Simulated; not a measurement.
Cell and atoms of partly ordered Ti18O36 on rock-salt TiN (001): Atoms 1 to 64 are the crystal's; the lateral cell is the crystal's, and c was relaxed. No test for moments was run.

```xyz
118
Lattice="8.4938 0.0000 0.0000 0.0000 8.4938 0.0000 0.0000 0.0000 19.1459" Properties=species:S:1:pos:R:3 pbc="T T T"
N      1.8974     0.2555     0.3859
N      8.2596     2.3879     0.4597
N      1.8911     4.5111     0.3447
N      8.2607     6.6157     0.5102
N      6.1447     0.2358     0.3670
N      4.0371     2.3730     0.3864
N      6.1411     4.4863     0.3856
N      4.0319     6.6051     0.4560
N      1.8797     2.3578     2.4989
N      8.2522     0.2284     2.5431
N      1.8836     6.6009     2.5304
N      8.2543     4.4797     2.5029
N      6.1312     2.3514     2.5085
N      4.0060     0.2232     2.4976
N      6.1313     6.5952     2.5273
N      4.0049     4.4762     2.5054
N      1.8659     0.2066     4.6781
N      8.2407     2.3274     4.6919
N      1.8633     4.4580     4.6613
N      8.2413     6.5806     4.6829
N      6.1150     0.2040     4.6670
N      3.9903     2.3298     4.6317
N      6.1221     4.4531     4.6516
N      3.9936     6.5782     4.6781
N      1.8460     2.3083     6.7532
N      8.2320     0.1947     6.7452
N      1.8610     6.5692     6.7465
N      8.2264     4.4349     6.7346
N      6.0960     2.3024     6.7795
N      3.9659     0.1920     6.7122
N      6.1161     6.5450     6.8066
N      3.9647     4.4372     6.7719
Ti     8.2726     0.2098     0.4699
Ti     1.7884     2.4022     0.4292
Ti     8.2271     4.5233     0.4273
Ti     1.8702     6.6252     0.4753
Ti     4.0097     0.1322     0.4249
Ti     6.2401     2.4343     0.4004
Ti     4.0713     4.5867     0.3952
Ti     6.1642     6.5590     0.4252
Ti     8.2507     2.3481     2.5797
Ti     1.8835     0.2347     2.5109
Ti     8.2494     6.6062     2.5937
Ti     1.8894     4.4777     2.5141
Ti     4.0116     2.3575     2.5146
Ti     6.1276     0.2301     2.4877
Ti     4.0119     6.5927     2.5790
Ti     6.1243     4.4698     2.5508
Ti     8.2213     0.2126     4.6330
Ti     1.8646     2.3446     4.5997
Ti     8.2410     4.4509     4.6206
Ti     1.8620     6.5677     4.6144
Ti     4.0080     0.2101     4.6013
Ti     6.1207     2.3230     4.6651
Ti     3.9874     4.4518     4.6705
Ti     6.1259     6.5779     4.6686
Ti     8.3158     2.2589     6.7759
Ti     1.8720     0.1864     6.7512
Ti     8.2985     6.6154     6.7348
Ti     1.7738     4.4467     6.7713
Ti     3.8727     2.2411     6.6972
Ti     6.0703     0.1601     6.7928
Ti     3.9050     6.6294     6.7359
Ti     6.2162     4.4452     6.7152
Ti     3.9884     2.3032    17.5082
Ti     6.1519     6.3092     9.0186
Ti     1.1096     1.7051    14.2697
Ti     4.1008     2.7339    12.3438
Ti     6.3501     2.4804    15.0695
Ti     1.7662     0.2287    17.3913
Ti     3.8930     4.3982     8.7587
Ti     7.1913     5.5480    16.4579
Ti     5.9849     2.2576     8.8460
Ti     1.8008     4.5085    10.7082
Ti     3.9277     0.0079     9.9413
Ti     8.0769     2.0013    10.6152
Ti     0.7894     7.4646     9.9237
Ti     4.9544     6.1626    12.1695
Ti     1.9037     4.9010    17.3294
Ti     6.4393     0.2504    17.4865
Ti     7.2801     7.9530    14.2006
Ti     4.0046     4.3488    15.2372
O      3.6348     4.1925    10.9773
O      2.2552     4.7599    15.5123
O      3.9156     0.3823    17.5406
O      4.3214     4.8205    13.4374
O      4.2087     6.3922     8.7833
O      1.9271     4.4927     8.8699
O      5.9240     7.2844    13.2262
O      6.2233     6.7546    17.4555
O      6.3519     2.4072    10.7360
O      3.8320     4.3788    17.4811
O      6.0146     4.4191    15.6108
O      1.9072     6.7365    17.5242
O      3.8193     7.2768    11.3071
O      0.0674     0.4809    13.3816
O      2.0447     2.2731    17.5934
O      5.6513     0.1939     8.9719
O      1.7206     0.6356    15.5473
O      8.1791     2.7248    14.8974
O      8.3097     0.2389    17.5576
O      6.1616     5.9493    10.8482
O      1.2364     6.1701    11.1267
O      7.9503     6.5585    15.1641
O      2.6231     2.4578    13.3332
O      5.6720     2.4082    13.4144
O      2.2087     8.3987     9.1024
O      6.0205     2.1611    17.4860
O      4.0830     2.4492     8.7068
O      8.0538     6.6625     8.7983
O      8.4538     4.6434    17.4600
O      8.3640     0.1909    10.8024
O      0.7154     3.2276    11.3708
O      3.8847     1.3645    11.1595
O      4.2191     2.5842    15.5696
O      8.0239     2.2079     8.8057
O      6.4329     0.5416    15.4536
O      5.9587     4.3746     8.7467
```

These are PBE, scalar-relativistic without spin-orbit coupling (plane waves to 420 eV, PAW) values and carry that method's errors.

The film was packed at random, melted and quenched on the CHGNet potential while the crystal's atoms were held, annealed with the faces free, and all was then relaxed with DFT. O and N atoms were pushed apart under 1.9 Å during the dynamics, to hinder bonds among them. The hot cell started wider than the set density and was brought back towards it in steps. It is the lowest in DFT energy of 8 quenches. It is a model cell: composition and starting density were chosen by hand. No dispersion term was used.

Cut-offs for bonds: N-N 1.70 Å, N-Ti 2.42 Å, N-O 1.64 Å, Ti-Ti 3.12 Å, Ti-O 2.54 Å, O-O 1.58 Å. Two cations that share two anions don't count as bonded, nor two that share one unless they lie closer than Ti-Ti 3.04 Å.

Which bonds join crystal and film, and how many per nm² of interface (two interfaces a cell)?

Ti-O: 16 (11.1 per nm²), N-Ti: 7 (4.9 per nm²).

Give the coordination and bond lengths of the film's atoms.


| Quantity | Value |
|---|---|
| Mean coordination of Ti by anions | 5.00 (7 with 4, 4 with 5, 7 with 6) |
| Mean coordination of O | 2.75 (15 with 2, 15 with 3, 6 with 4) |
| Mean Ti-O bond | 1.953 Å (spread 0.165 Å) |
| Bond angle at Ti | mean 106.3°, spread 27.3° |
| Bond angle at O | mean 115.6°, spread 25.2° |
